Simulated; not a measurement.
Step 1 of the relaxation of N vacancy in wurtzite AlN, charge 0: positions (Å) and forces (eV/Å). All values below come from PBE, PAW (plane waves to 420 eV). Γ-point k-points, spin-polarised from a moment of 1 μB. The relaxation began from the geometry relaxed at the charge before, with small random moves.

```
191
Lattice="12.5210 0.0000 0.0000 0.0000 10.8435 0.0000 0.0000 0.0000 15.0545" Properties=species:S:1:pos:R:3:forces:R:3 pbc="T T T"
Al     0.0214     1.7789     5.0192   -0.4529    0.7952   -0.6308
Al    -0.0031     3.6261     2.4976    0.1332   -0.4890   -0.2850
Al     1.6153     0.9006     2.4804   -0.8853    0.0831    0.3252
Al     1.5772     4.5185     5.0134   -0.2507   -0.0052   -0.2333
N      0.0139     3.6286     4.3764   -0.2062   -0.2669    0.7732
N      1.5575     0.9448     4.3962    0.6376   -0.7991    0.1075
N      1.5544     4.5401     1.9100    0.2018   -0.2895    0.0141
Al     0.0011     1.8039    10.0331    0.0265    0.0183   -0.0556
Al     0.0038     3.6187     7.5248   -0.0555   -0.1076   -0.0907
Al     1.5619     0.9002     7.5230    0.0249    0.0638   -0.0080
Al     1.5667     4.5225    10.0202    0.0959   -0.0871    0.1794
N      0.0020     1.8077     6.9175   -0.0191    0.0396    0.2489
N      0.0018     3.6133     9.4437   -0.0803    0.0162   -0.1065
N      1.5623     0.9001     9.4386    0.0519    0.0326   -0.0184
N      1.5655     4.5138     6.9182    0.0243    0.0545    0.1441
Al    -0.0078     1.8428    14.9404    0.3388    0.0739    0.6800
Al    -0.0025     3.6241    12.5150    0.1875    0.1605    0.1556
Al     1.5767     0.9024    12.5179   -0.0933   -0.0804    0.4008
Al     1.5765     4.5050    15.0663   -0.0553    0.3433   -0.3154
N      0.0028     1.8064    11.9529   -0.1254   -0.0392    0.0305
N      0.0205     3.6415    14.4464   -0.5214    0.1400   -0.6076
N      1.5472     0.9085    14.4916    0.1561   -0.1655   -0.9176
N      1.5695     4.5182    11.9408   -0.0363    0.0665   -0.2026
Al    -0.0019     7.2209     5.0120    0.0419    0.1543   -0.0428
Al    -0.0351     9.0252     2.5108    0.4832    0.5392   -0.2508
Al     1.5603     6.3302     2.4999    0.0093    0.1959    0.0706
Al     1.5595     9.9318     5.0088    0.0596    0.3837   -0.2530
N      0.0018     7.2326     1.9016   -0.2306   -0.0565   -0.0162
N     -0.0004     9.0406     4.4090   -0.0857   -0.2968    0.1722
N      1.5587     6.3242     4.4120    0.1477    0.0853    0.0917
N      1.5653     9.9544     1.9312   -0.3570   -0.3548   -0.5469
Al     0.0012     7.2238    10.0223   -0.0220    0.0801    0.0127
Al    -0.0039     9.0386     7.5226    0.0309   -0.0592   -0.0814
Al     1.5674     6.3218     7.5180   -0.0298    0.0410   -0.0463
Al     1.5662     9.9332    10.0270   -0.0922    0.1006    0.0734
N      0.0032     7.2276     6.9256   -0.0990   -0.0079    0.0260
N     -0.0056     9.0375     9.4341    0.1117   -0.0692   -0.0094
N      1.5702     6.3248     9.4319   -0.1124    0.0458   -0.0573
N      1.5590     9.9418     6.9205    0.0854   -0.0501    0.0261
Al    -0.0055     7.2253    15.0392    0.2550   -0.0139    0.0120
Al    -0.0021     9.0286    12.5304    0.1250    0.0851   -0.0314
Al     1.5693     6.3328    12.5288   -0.0909   -0.2081    0.1972
Al     1.5307     9.9391    15.0257    0.6136    0.0108    0.5250
N     -0.0013     7.2286    11.9355   -0.0009   -0.0103   -0.0081
N      0.0015     9.0390    14.4441   -0.3228   -0.2681   -0.1319
N      1.5630     6.3273    14.4446    0.0757   -0.0828    0.1341
N      1.5673     9.9416    11.9489   -0.0327   -0.1184   -0.1393
Al     3.1316     1.8113     5.0090   -0.0163    0.0762   -0.1054
Al     3.1359     3.6557     2.4992   -0.2941   -0.5789   -0.0212
Al     4.7049     0.9044     2.4972   -0.3007    0.0540   -0.1559
Al     4.7023     4.5220     5.0124   -0.1521   -0.0180   -0.1178
N      3.1111     1.8205     1.8633    0.5277    0.3406    0.7475
N      3.1263     3.6185     4.4082    0.2962    0.0567    0.0847
N      4.6951     0.9086     4.4056   -0.0143   -0.0047    0.1000
N      4.6905     4.5206     1.9053    0.1883    0.1399   -0.1066
Al     3.1369     1.8056    10.0238   -0.1816    0.1213    0.0008
Al     3.1347     3.6165     7.5146   -0.0757   -0.0706    0.0541
Al     4.6958     0.9055     7.5122   -0.1133   -0.0767    0.0030
Al     4.6963     4.5257    10.0222   -0.0653   -0.0672    0.1063
N      3.1227     1.8074     6.9173    0.1191   -0.0087    0.1139
N      3.1328     3.6193     9.4311   -0.0177   -0.0960   -0.0719
N      4.6893     0.9044     9.4303    0.1168   -0.0035   -0.0859
N      4.6959     4.5212     6.9253    0.0314   -0.0799   -0.0747
Al     3.1066     1.8276    15.0416    0.3482   -0.3301   -0.2437
Al     3.1292     3.6160    12.5304    0.0064    0.0363    0.0706
Al     4.6990     0.9041    12.5253   -0.0813   -0.0139    0.2802
Al     4.6986     4.5176    15.0416   -0.1006    0.0545   -0.0502
N      3.1271     1.8057    11.9405    0.1106    0.0538   -0.0483
N      3.1323     3.6119    14.4498    0.0497    0.2122   -0.0972
N      4.6963     0.9002    14.4493   -0.1587    0.2405   -0.0664
N      4.6933     4.5146    11.9406    0.0702    0.1223   -0.0365
Al     3.1260     7.2303     5.0066    0.0207    0.0239   -0.0335
Al     3.1322     9.0299     2.4976   -0.0407    0.1602   -0.0777
Al     4.6983     6.3327     2.4975   -0.0848   -0.0587   -0.0092
Al     4.6931     9.9401     5.0041   -0.0235    0.0398   -0.0438
N      3.1268     7.2239     1.9023    0.0183    0.0537    0.0456
N      3.1251     9.0430     4.4053    0.0570   -0.1125    0.1884
N      4.6995     6.3282     4.4096   -0.0733    0.0202    0.0853
N      4.6908     9.9469     1.9013    0.1312   -0.1315    0.1029
Al     3.1272     7.2318    10.0208    0.0943   -0.0107    0.1121
Al     3.1303     9.0331     7.5212   -0.0090    0.1041   -0.1358
Al     4.6926     6.3250     7.5119    0.0406    0.0750    0.0918
Al     4.6921     9.9437    10.0217    0.0645   -0.0553    0.0501
N      3.1287     7.2296     6.9259   -0.0086   -0.0230   -0.0792
N      3.1268     9.0426     9.4306    0.0473   -0.1025    0.0089
N      4.6896     6.3260     9.4297    0.1183    0.1276   -0.0019
N      4.6982     9.9381     6.9178   -0.0792    0.0285    0.0679
Al     3.1358     7.2322    15.0402   -0.2208   -0.0353   -0.0075
Al     3.1389     9.0344    12.5305   -0.0827    0.0959    0.2051
Al     4.6966     6.3319    12.5293   -0.0925   -0.2001    0.1239
Al     4.6939     9.9422    15.0431   -0.0507    0.0683   -0.0095
N      3.1294     7.2309    11.9452    0.0737    0.0402   -0.2226
N      3.1313     9.0367    14.4538   -0.1823    0.1127   -0.0770
N      4.6949     6.3286    14.4528    0.0943   -0.0647   -0.0989
N      4.6992     9.9431    11.9376   -0.0256   -0.0748   -0.0990
Al     6.2584     1.8118     5.0130    0.0525   -0.0561   -0.1776
Al     6.2551     3.6193     2.4960    0.1248   -0.0082   -0.0506
Al     7.8139     0.9016     2.5016    0.0520   -0.0296   -0.0456
Al     7.8209     4.5254     5.0052    0.0641   -0.1598   -0.0023
N      6.2608     1.8083     1.9047   -0.0019    0.1219   -0.0957
N      6.2583     3.6176     4.4057    0.0559   -0.0062    0.1385
N      7.8305     0.9045     4.4045   -0.1350    0.0746    0.1815
N      7.8274     4.5186     1.8955    0.0501   -0.0365    0.1815
Al     6.2560     1.8075    10.0205    0.0660    0.0119    0.0194
Al     6.2578     3.6111     7.5187    0.0945    0.0655   -0.0491
Al     7.8299     0.9036     7.5179   -0.0472    0.0222   -0.0282
Al     7.8207     4.5164    10.0213    0.0021    0.0860    0.0770
N      6.2580     1.8022     6.9196    0.0687    0.1024    0.0703
N      6.2551     3.6174     9.4305    0.0673   -0.0605   -0.0417
N      7.8264     0.9028     9.4265   -0.0170    0.0699    0.0928
N      7.8307     4.5179     6.9178   -0.1276   -0.0498    0.0566
Al     6.2634     1.8138    15.0348   -0.1188   -0.1636    0.0595
Al     6.2601     3.6145    12.5352   -0.0917   -0.0012   -0.0905
Al     7.8225     0.9039    12.5252   -0.0039    0.0445    0.2269
Al     7.8185     4.5263    15.0378    0.0857   -0.1357    0.0799
N      6.2578     1.8063    11.9355    0.0728    0.0520   -0.0349
N      6.2576     3.6186    14.4432    0.0846    0.0040    0.0819
N      7.8300     0.9079    14.4520    0.2041    0.0729   -0.0257
N      7.8223     4.5178    11.9433   -0.0047    0.0504   -0.0927
Al     6.2623     7.2339     5.0028   -0.0642    0.0320    0.0741
Al     6.2656     9.0352     2.4965   -0.1762    0.1201   -0.0783
Al     7.8281     6.3263     2.4997   -0.0748   -0.0908   -0.0910
Al     7.8244     9.9451     5.0115    0.0467   -0.0460   -0.1371
N      6.2551     7.2311     1.9024    0.2067   -0.0189    0.0314
N      6.2577     9.0426     4.4064    0.0881   -0.0550    0.0930
N      7.8252     6.3264     4.4151    0.0166    0.0491   -0.0861
N      7.8298     9.9411     1.9062   -0.0390   -0.0084   -0.1121
Al     6.2654     7.2321    10.0225   -0.1691   -0.0529   -0.0103
Al     6.2636     9.0405     7.5147   -0.0359   -0.0995    0.0137
Al     7.8211     6.3234     7.5144    0.0327    0.0328   -0.0065
Al     7.8211     9.9394    10.0276    0.1075    0.0635   -0.0540
N      6.2589     7.2250     6.9227    0.0104    0.1140   -0.0621
N      6.2636     9.0394     9.4343   -0.1063   -0.0045   -0.0716
N      7.8225     6.3296     9.4266    0.0664   -0.0898    0.0823
N      7.8242     9.9452     6.9192    0.0711   -0.0760    0.0372
Al     6.2574     7.2325    15.0437    0.0297    0.0388   -0.0464
Al     6.2602     9.0337    12.5258   -0.0373    0.1150    0.2029
Al     7.8193     6.3295    12.5298    0.0762   -0.1006    0.0378
Al     7.8290     9.9409    15.0385   -0.1081    0.0901    0.0539
N      6.2574     7.2291    11.9434    0.0720    0.0307   -0.1412
N      6.2615     9.0422    14.4516    0.0570   -0.1115   -0.1124
N      7.8310     6.3279    14.4470   -0.1345    0.0466   -0.0369
N      7.8225     9.9448    11.9416    0.0700   -0.1372   -0.0408
Al     9.3831     1.8092     5.0149    0.4760   -0.2420   -0.1641
Al     9.3958     3.5941     2.5247   -0.1245    0.6581   -0.2764
Al    10.8967     0.9003     2.4847    1.0162   -0.0892    0.6500
Al    10.9472     4.5249     5.0105    0.3586   -0.2235   -0.2113
N      9.3796     1.8353     1.9174   -0.1400   -0.5043   -0.3194
N      9.3930     3.6119     4.4143   -0.1423    0.0674    0.2349
N     10.9934     0.8894     4.4066   -0.9845    0.0827    0.2652
N     10.9590     4.4713     1.8991   -0.2386    0.6340   -0.2698
Al     9.3931     1.8091    10.0261   -0.0780   -0.0136   -0.0607
Al     9.3938     3.6178     7.5156   -0.0509   -0.0175    0.0195
Al    10.9549     0.9091     7.5222    0.0516   -0.0849   -0.1363
Al    10.9533     4.5213    10.0304   -0.0014   -0.0090    0.0060
N      9.3921     1.8110     6.9192   -0.0233   -0.0011    0.1439
N      9.3890     3.6200     9.4343    0.0375   -0.0777   -0.0657
N     10.9585     0.9005     9.4368   -0.0211    0.1076   -0.0081
N     10.9558     4.5207     6.9203    0.0752   -0.0498    0.0532
Al     9.4083     1.8236    15.0561   -0.3832   -0.1959   -0.1153
Al     9.3829     3.6169    12.5332    0.0288   -0.0492   -0.0612
Al    10.9475     0.8953    12.5180    0.0494    0.0664    0.2944
Al    10.9324     4.5122    15.0030    0.5429    0.0372    0.6017
N      9.3885     1.8062    11.9390    0.0536    0.0260    0.0151
N      9.3907     3.6112    14.4457   -0.2319    0.0355   -0.1539
N     10.9633     0.8931    14.4943   -0.2322    0.1857   -0.7256
N     10.9514     4.5198    11.9476   -0.0869    0.0162   -0.1063
Al     9.3882     7.2270     5.0037    0.0897    0.1424    0.0325
Al     9.3835     9.0292     2.4951    0.1587    0.2861    0.0126
Al    10.9522     6.3285     2.4960    0.1885   -0.4271   -0.1035
Al    10.9626     9.9332     5.0137   -0.0878    0.1544   -0.1120
N      9.3990     7.2298     1.9048   -0.1098   -0.0840   -0.1370
N      9.3941     9.0445     4.4069   -0.0526   -0.1771    0.0730
N     10.9582     6.3241     4.4048   -0.1473    0.0719    0.1061
N     10.9505     9.9565     1.8670   -0.1884   -0.3405    0.2202
Al     9.3911     7.2262    10.0274   -0.0453    0.1059   -0.1134
Al     9.3911     9.0329     7.5140   -0.0031    0.1100   -0.0037
Al    10.9508     6.3242     7.5169    0.0732    0.0858    0.0390
Al    10.9543     9.9374    10.0200   -0.0314   -0.0142    0.0657
N      9.3872     7.2291     6.9223    0.0329   -0.0374   -0.0587
N      9.3897     9.0424     9.4290   -0.0310   -0.1332    0.0428
N     10.9540     6.3276     9.4368    0.0237   -0.0661   -0.1093
N     10.9602     9.9418     6.9177   -0.0916   -0.0265    0.2092
Al     9.3871     7.2257    15.0340    0.0992    0.0179    0.1188
Al     9.3853     9.0302    12.5289   -0.0062    0.0829   -0.0247
Al    10.9544     6.3320    12.5347    0.0929   -0.1077   -0.0622
Al    10.9380     9.9155    15.0074    0.4598    0.2746    0.4599
N      9.3918     7.2252    11.9369   -0.1016    0.0611    0.0519
N      9.3962     9.0360    14.4476   -0.3409   -0.2067   -0.2246
N     10.9588     6.3265    14.4447   -0.2158    0.0364    0.0409
N     10.9556     9.9353    11.9410   -0.0591   -0.0048    0.0164
```

The cell's energy here lies 0.85 eV above the relaxed end, reached after 11 steps.
